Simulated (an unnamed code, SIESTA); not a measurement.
# One structure in several programs: the (100) slab of Au (cut from a parent of space group no. 225; 4 atoms in the cell)

Self-consistent single point.

```
Au
1.0
    2.96901     0.00000     0.00000
   -2.96901     2.96901     0.00000
    0.00000     0.00000    22.25690
Au
4
Direct
  0.00000   0.00000   0.45315
  0.00000   0.50000   0.35944
  0.00000   0.00000   0.64056
  0.00000   0.50000   0.54685
```

Shared settings, as the unnamed code writes them: kpoints.mp_grid.grid = 10 10 1; magnetization.spin_orbit = true; scf.occupations.method = gaussian; scf.occupations.width = 0.136 eV. Potentials and cutoffs stand in the table.

```json
[
 {"code": "unnamed code", "model": "PBE with spin-orbit coupling, default PAW files", "largest force (eV/Å)": "0.374", "cutoff": "420 eV"},
 {"code": "SIESTA", "model": "GGA PBE with spin-orbit coupling, numerical atomic orbitals TZP, PseudoDojo PBE fully relativistic norm-conserving potentials (rewritten from UPF to PSML)", "largest force (eV/Å)": "1.412", "cutoff": "grid 300 Ry"}
]
```

Size of the force on each atom (eV/Å): Sizes of forces hide their directions.

| code | Au1 | Au2 | Au3 | Au4 |
|---|---|---|---|---|
| unnamed code | 0.101 | 0.374 | 0.374 | 0.101 |
| SIESTA | 0.025 | 1.412 | 1.412 | 0.025 |

The spread over the programs that give each value: largest force within 1.038 eV/Å.

SIESTA uses small atom-centred bases, whose incompleteness enters pressures, forces and empty levels differently from a plane-wave cutoff.

The starting cell comes from a database of computed structures (which also holds hypothetical and non-ambient phases and stackings), without a prior relaxation at this level. The slab is cut from that crystal, and its faces are unrelaxed. Its lattice was rescaled in the plane by a random factor within 2.5 % of one.

Left out of this page: Elk (not drawn, or without a comparable value).

Keys are those of the unnamed code.
